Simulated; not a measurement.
Consider a (11-20) superlattice of 7 layers of CdO and 7 of ZnS (both in the wurtzite type), in-plane lattice that of ZnS; the cell holds Cd14O14Zn14S14 (CdO and ZnS held in this type, which need not be the stable form).

Methods: PBE (plane waves to 420 eV, PAW); HSE06 (plane waves to 420 eV, PAW). Geometries and values that name no level are of the first. Spin–orbit coupling is left out; PBE gaps are too small against experiment. Its k-point mesh 5×5×2, Fermi–Dirac width 0.01 eV. HSE06 ran on meshes of its own (3×3×1); its edges and gaps are taken over the mesh and over extra points off it, mostly where PBE has its edges.

Q: Predict its period and gap.

A: 
- period: 25.25 Å
- in-plane lattice vector: 6.660 Å
- strain of bulk CdO held on this lattice, in plane and along the normal: +4.77 and +8.78 %, then -7.34 %
- PBE gap of the superlattice over the mesh and listed points off it: 0.09 eV
- band offsets: not given, since the middle of a layer isn't like its bulk (the averaged potential bends, or planes rumple or pair)
- HSE06 gap of the superlattice over the mesh and listed points off it: 0.78 eV
